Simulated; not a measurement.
A structure of rock-salt TaC (1 1 1) on wurtzite AlN (0 0 1) (film strained to the substrate, started from cuts of the bulks and a machine-learned relaxation; slabs Al6N6 and C4Ta4, which can lie off the formulas) off equilibrium:

```
CELL_PARAMETERS angstrom
      3.13025     0.00000     0.03004
      1.56513     2.71088    -0.07024
      1.29462     0.08217    26.46862
ATOMIC_POSITIONS crystal
  Al 0.35423 0.16928 0.06471
  Al 0.65027 0.53673 0.15999
  N  0.33047 0.19613 0.13640
  N  0.69939 0.49653 0.04230
  Al 0.27307 0.22842 0.25470
  Al 0.54774 0.58374 0.34917
  N  0.22920 0.24422 0.32624
  N  0.62016 0.55564 0.23132
  Al 0.13838 0.27458 0.44410
  Al 0.38664 0.63609 0.54115
  N  0.07097 0.29569 0.51540
  N  0.48765 0.60184 0.42088
  C  0.29659 0.65201 0.61588
  C  0.56397 0.01480 0.71333
  C  0.82369 0.39540 0.81302
  C  0.08483 0.78248 0.91399
  Ta 0.93485 0.32765 0.65835
  Ta 0.20040 0.69469 0.75984
  Ta 0.45291 0.08938 0.86104
  Ta 0.72552 0.46582 0.95680
```

Calculation: PBE (plane waves to 420 eV, PAW). Scalar-relativistic, without spin–orbit coupling; the runs are not spin-polarised. Its k-point mesh 11×11×1, Fermi–Dirac width 0.05 eV.

**Question.** What forces act on the atoms (eV/Å, in the order given), and what is the pressure?

**Answer.** 
| atom | Fx | Fy | Fz |
|---|---|---|---|
| Al1 | 0.007 | 0.005 | -0.378 |
| Al2 | -0.015 | -0.041 | -0.351 |
| N3 | -0.056 | -0.010 | 0.244 |
| N4 | 0.015 | -0.044 | -1.201 |
| Al5 | -0.064 | -0.018 | -0.170 |
| Al6 | -0.077 | 0.009 | 0.072 |
| N7 | -0.039 | 0.007 | 0.001 |
| N8 | -0.051 | -0.001 | 0.238 |
| Al9 | -0.033 | 0.008 | -0.132 |
| Al10 | 0.055 | -0.036 | -1.074 |
| N11 | 0.038 | 0.004 | 0.911 |
| N12 | 0.007 | 0.011 | 0.040 |
| C13 | -0.020 | 0.034 | 1.319 |
| C14 | 0.011 | 0.085 | -0.726 |
| C15 | 0.048 | 0.050 | -0.916 |
| C16 | -0.018 | -0.156 | -0.577 |
| Ta17 | 0.029 | 0.055 | -0.593 |
| Ta18 | 0.038 | 0.139 | 1.273 |
| Ta19 | 0.035 | -0.007 | 0.492 |
| Ta20 | 0.088 | -0.092 | 1.527 |

Pressure: -0.08 GPa.
